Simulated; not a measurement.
Starting structure for a 2x2 cell of the unreconstructed (001) (indexed on the two-atom tetragonal cell) surface of TiAl (top plane Al), relaxed from a rattled start.

```yaml
crystal:
  lattice:
    - [5.65099, 0.00000, 0.00000]
    - [0.00000, 5.65099, 0.00000]
    - [0.00000, 0.00000, 27.50000]
  atoms:
    - { symbol: Al, position: [0.00000, 0.00000, 0.35580] }
    - { symbol: Al, position: [0.00000, 0.50000, 0.35580] }
    - { symbol: Al, position: [0.50000, 0.00000, 0.35580] }
    - { symbol: Al, position: [0.50000, 0.50000, 0.35580] }
    - { symbol: Ti, position: [0.25000, 0.25000, 0.42511] }
    - { symbol: Ti, position: [0.25000, 0.75000, 0.42511] }
    - { symbol: Ti, position: [0.75000, 0.25000, 0.42511] }
    - { symbol: Ti, position: [0.75000, 0.75000, 0.42511] }
    - { symbol: Al, position: [0.97601, 0.98329, 0.49968] }
    - { symbol: Al, position: [0.99626, 0.50189, 0.50040] }
    - { symbol: Al, position: [0.51874, 0.99016, 0.49931] }
    - { symbol: Al, position: [0.51807, 0.50572, 0.50121] }
    - { symbol: Ti, position: [0.24545, 0.23542, 0.57520] }
    - { symbol: Ti, position: [0.25096, 0.73914, 0.57365] }
    - { symbol: Ti, position: [0.74936, 0.24164, 0.57471] }
    - { symbol: Ti, position: [0.75084, 0.75031, 0.57397] }
    - { symbol: Al, position: [0.00525, 0.00789, 0.64478] }
    - { symbol: Al, position: [0.99276, 0.50647, 0.64328] }
    - { symbol: Al, position: [0.50778, 0.99052, 0.64586] }
    - { symbol: Al, position: [0.49982, 0.48895, 0.64363] }
```

Computed with PBE (plane waves to 420 eV, PAW).

Model: 20-atom slab, 8.0 Å thick at the start (thin: gaps and levels are the slab's own), 5x5x1 mesh, Fermi-Dirac 0.1 eV, dipole correction, 8 atoms held, the rest relaxed; no symmetry held; no spin, no spin-orbit, no U.

Problem. Where do the atoms end up after relaxation, and how much energy is released?

Solution. the energy falls by 0.29 eV. Largest moves (Å, atoms counted from 1):

```
atom     Δx     Δy     Δz
----  -----  -----  -----
Al9    0.14   0.10   0.01
Al11  -0.11   0.06   0.02
Al12  -0.10  -0.03  -0.03
Ti13   0.03   0.09  -0.01
Al19  -0.04   0.06  -0.05
Ti14  -0.01   0.06   0.03
Al20   0.00   0.07   0.02
Al18   0.04  -0.03   0.02
Al17  -0.03  -0.04  -0.02
Ti15   0.00   0.05   0.00
Al10   0.02  -0.01  -0.01
Ti16  -0.01   0.00   0.02
```

Path of the relaxation:

```tsv
step	E − E_final (eV)	largest force component (eV/Å)
1	0.293	1.216
2	0.033	0.384
3	0.000	0.013
4	0.000	0.012
```
